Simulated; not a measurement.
**GaP under a change: x(In) = 0.25, 8 atoms, Cm**

Take GaP in the zinc blende structure (space group F-43m, No. 216; a = 5.451 Å) as the base.

The other end (x = 1) is InP in the zinc blende structure (space group F-43m, No. 216): 25.76 Å³/atom, gap 1.03 eV.

Modification: In replaces 25.0 % of the Ga, ordered in a cell of 8 atoms (starting symmetry Cm) and fully relaxed.

Computed with r2SCAN/PAW, no SOC. Γ-centred 9×9×5 mesh, Fermi–Dirac width 0.05 eV, for the changed cell.

The volume per atom rises by 1.30 Å³ to 21.55 Å³ and the density goes up by 0.18 g/cm³ (4.13 g/cm³ → 4.31 g/cm³). The shortest interatomic distance shrinks by 0.0262 Å (2.361 Å → 2.334 Å) and the band gap shrinks by 0.264 eV to 1.58 eV. The gap character (in this cell's own zone, which can be folded) is direct at Γ and the valence-band top at Γ (three highest levels, from the VBM) goes from 0.00, 0.00, 0.00 eV to 0.00, -0.08, -0.13 eV. The mixing energy amounts to +22 meV/atom and the deviation of the volume from the linear (Vegard-type) interpolation is -0.4 %. The bowing parameter b of this ordering, from Eg = [1−x] Eg[0] + x Eg[1] − b x [1−x], comes out as 0.3 eV and the mean first-shell distances comes out as Ga–P 2.377 Å (end compound 2.361 Å), In–P 2.515 Å (end compound 2.558 Å).

Final structure:

```yaml
crystal:
  lattice:
    - [6.52592, -1.96362, 0.00000]
    - [6.52592, 1.96362, 0.00000]
    - [-1.17293, 0.00000, 6.72737]
  atoms:
    - { symbol: P, position: [0.68623, 0.68623, 0.57774] }
    - { symbol: P, position: [0.18047, 0.18047, 0.04364] }
    - { symbol: P, position: [0.94837, 0.94837, 0.31618] }
    - { symbol: P, position: [0.43436, 0.43436, 0.81111] }
    - { symbol: Ga, position: [0.99753, 0.99753, 0.99443] }
    - { symbol: Ga, position: [0.50259, 0.50259, 0.50572] }
    - { symbol: Ga, position: [0.24960, 0.24960, 0.75027] }
    - { symbol: In, position: [0.75084, 0.75084, 0.25090] }
```

Cost of the whole job for the changed cell (relaxation, final SCF and bands): very roughly 17 core-minutes.

These are small ordered cells, not random alloys; other orderings at the same x differ. No phonon test of stability was made. k-point labels follow each cell's own Brillouin zone.
